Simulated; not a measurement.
**Response to strain in HfO2**

The reference is HfO2 in the fluorite structure (space group Fm-3m, No. 225; a = 5.098 Å). Axes: x, y, z lie along the cube axes.

Strains are applied to the cell and any free atomic positions relax; under biaxial strain the out-of-plane vector relaxes too.

The values are results of PBE (PAW, no SOC), not measurements.

```tsv
biaxial strain, plane normal [001], relaxed out of plane (%)	out-of-plane strain (%)
-3	1.17
-2.5	?
-2	0.75
-1.5	0.56
-1	0.36
-0.5	0.18
0	0.00
```

Q: Fit ε⊥ = −νε + γε² (strains in %) to the rows shown and predict the withheld row.

A: Least squares on the printed values gives ν = 0.35 (the biaxial Poisson response) and γ = 0.013 (largest residual 0.00 %); this predicts 0.96 %, and the run gives 0.96 %, in agreement.

Whether these cells are dynamically stable was not tested. This is not the structure that HfO2 has at room temperature and ambient pressure.
